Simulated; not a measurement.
A geometry from early in the relaxation of the (30-32) surface of hcp Lu in its 1x1 cell, outermost plane spacing 0.95 Å in the ideal cut.

```xyz
24
Lattice="3.5068 0.0000 0.0000 0.0000 17.4805 0.0000 0.0000 0.0000 26.5000" Properties=species:S:1:pos:R:3 pbc="T T T"
Lu     1.7534     4.1943     8.0291
Lu     0.0000     7.1077     8.0291
Lu     0.0000    15.4962     8.9784
Lu     1.7534     0.9291     8.9784
Lu     1.7534     9.3176     9.9276
Lu     0.0000    12.2310     9.9276
Lu     0.0000     3.1390    10.8769
Lu     1.7534     6.0524    10.8769
Lu     1.7534    14.4409    11.8261
Lu     0.0000    17.3543    11.8261
Lu     0.0000     8.2623    12.7754
Lu     1.7534    11.1757    12.7754
Lu     1.7534     2.0837    13.7246
Lu     0.0000     4.9972    13.7246
Lu     0.0000    13.3856    14.6739
Lu     1.7534    16.2991    14.6739
Lu     1.7534     7.2071    15.6231
Lu     0.0000    10.1205    15.6231
Lu     0.0000     1.0285    16.5724
Lu     1.7534     3.9419    16.5724
Lu     1.7534    12.3304    17.5216
Lu     0.0000    15.2438    17.5216
Lu     0.0000     6.1518    18.4708
Lu     1.7534     9.0652    18.4708
```

Model: 24-atom slab, 10.4 Å thick at the start (thin: gaps and levels are the slab's own), 11x3x1 mesh, Fermi-Dirac 0.1 eV, dipole correction, one frame; start symmetry kept, larger cells not searched; no spin, no spin-orbit, no U.

**Question.** Which of the free atoms feel forces over three tenths of the largest in PBE, and what are they?

**Answer.** 

| atom | Fx (eV/Å) | Fy | Fz |
|---|---|---|---|
| Lu5 | 0.00 | -0.29 | 0.32 |
| Lu20 | 0.00 | 0.29 | -0.32 |
| Lu8 | 0.00 | 0.12 | -0.38 |
| Lu17 | 0.00 | -0.12 | 0.38 |
| Lu9 | 0.00 | -0.05 | -0.39 |
| Lu16 | 0.00 | 0.05 | 0.39 |
| Lu1 | 0.00 | 0.27 | 0.24 |
| Lu24 | 0.00 | -0.27 | -0.24 |
| Lu7 | 0.00 | -0.07 | -0.32 |
| Lu18 | 0.00 | 0.07 | 0.32 |
| Lu4 | 0.00 | -0.08 | 0.31 |
| Lu21 | 0.00 | 0.08 | -0.31 |
| Lu10 | 0.00 | -0.02 | -0.30 |
| Lu15 | 0.00 | 0.02 | 0.30 |
| Lu2 | 0.00 | -0.15 | 0.24 |
| Lu3 | 0.00 | 0.11 | 0.26 |
| Lu22 | 0.00 | -0.11 | -0.26 |
| Lu23 | 0.00 | 0.15 | -0.24 |
| Lu12 | 0.00 | -0.02 | -0.26 |
| Lu13 | 0.00 | 0.02 | 0.26 |
| Lu6 | 0.00 | 0.06 | 0.22 |
| Lu11 | 0.00 | 0.09 | -0.20 |
| Lu14 | 0.00 | -0.09 | 0.20 |
| Lu19 | 0.00 | -0.06 | -0.22 |
